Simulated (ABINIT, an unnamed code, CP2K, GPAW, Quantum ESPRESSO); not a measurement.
# One structure in several programs: MoTe₂ (P1, 6 atoms in the cell)

Self-consistent single point, at a second geometry (lattice scaled by 0.98). First geometry:

```
CELL_PARAMETERS angstrom
      1.76000    -3.04841     0.00000
      1.76000     3.04841     0.00000
      0.00000     0.00000    13.96000
ATOMIC_POSITIONS crystal
  Te 0.31731 0.66430 0.87689
  Te 0.66492 0.33088 0.38003
  Te 0.67162 0.33122 0.12090
  Te 0.34806 0.67987 0.62190
  Mo 0.32607 0.67174 0.25007
  Mo 0.67200 0.32200 0.75021
```

Shared settings, as the unnamed code writes them: kpoints.mp_grid.grid = 5 5 1; scf.occupations.method = fermi_dirac; scf.occupations.width = 0.05 eV. Potentials and cutoffs stand in the table.

```tsv
code	model	ΔF from the first geometry (meV/atom)	pressure (GPa)	largest force (eV/Å)	gap on the mesh (eV)	cutoff
unnamed code	PBE, default PAW files	67.0	11.25	1.841	0.653	420 eV
GPAW	PBE, GPAW PAW datasets PBE (gpaw-data 1.0.1)	60.5	10.42	1.747	0.646	550 eV
ABINIT	PBE, PAW (JTH v2.0 PBE PAW)	77.1	12.56	2.010	0.601	40 Ry
CP2K	PBE, GPW, DZVP-MOLOPT-SR-GTH basis, GTH-PBE potentials (GTH_POTENTIALS)	89.0	13.96	2.081	0.628	grid 500 Ry
Quantum ESPRESSO	PBE, PSlibrary PAW (PBE) pseudopotentials	70.9	11.49	1.913	0.631	55 Ry
```

Size of the force on each atom (eV/Å): Sizes of forces hide their directions.

```tsv
code	Te1	Te2	Te3	Te4	Mo5	Mo6
unnamed code	1.841	0.939	1.152	1.475	0.801	1.262
GPAW	1.747	0.856	1.069	1.386	0.790	1.244
ABINIT	2.010	1.088	1.304	1.633	0.825	1.295
CP2K	2.081	1.144	1.365	1.698	0.836	1.318
Quantum ESPRESSO	1.913	1.001	1.216	1.542	0.808	1.274
```

Gaps are read on the mesh.

On the unnamed code's run: spin-orbit coupling is off.

The spread over the programs that give each value: ΔF from the first geometry within 28.5 meV/atom; pressure within 3.54 GPa; largest force within 0.334 eV/Å; gap on the mesh within 0.052 eV.

CP2K uses small atom-centred bases, whose incompleteness enters pressures, forces and empty levels differently from a plane-wave cutoff. The unnamed code's pressure is given at a fixed set of plane waves, as the other plane-wave codes print theirs; with its correction for the finite basis it is 11.28 GPa. In the pressure, ABINIT (by 1.19) and CP2K (by 2.60) lie more than 1 GPa from the median of the plane-wave programs. In the force vectors, GPAW (by 0.137), ABINIT (by 0.140) and CP2K (by 0.212) lie more than 0.08 eV/Å from the median of the plane-wave programs.

The starting cell has typed, rounded lattice constants, without a prior relaxation at this level. Its atoms were displaced at random from the sites of space group no. 194. For this run, on top of that: lattice scaled by 0.98.

Keys are those of the unnamed code.
